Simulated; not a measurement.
Be2C (Fm-3m): electron mass 0.301 mₑ, hole mass 0.430 mₑ, dielectric constants ε∞ = 6.84 and ε₀ = 14.0, effective LO phonon energy 119 meV (band masses from PBEsol, rigid bands run with cell and atoms relaxed with PBEsol; dielectric constants and zone-centre modes from the program with LDA on its own relaxed cell).

Estimate a shallow donor's binding energy, its radius and the Mott density in the hydrogenic model.

E_d = 13.606 eV × m/ε₀² = 20.9 meV and a = 0.0529 nm × ε₀/m = 2.46 nm; n^(1/3) a = 0.26 gives 1.2e18 cm⁻³. The orbit spans many cells, so the model is sensible.

Bracket the exciton binding energy.

The reduced mass is 0.177 mₑ, which gives 12.3 meV with ε₀ and 51.5 meV with ε∞. Both lie under the phonon energy, so the ions follow and the static value is the better guide.

Isotropic masses (harmonic means over directions) and a parabolic band; the masses carry the functional's gap error.

Formula and space group known from diffraction (Crystallography Open Database), not checked to be the room-temperature form: Be2C (Fm-3m).
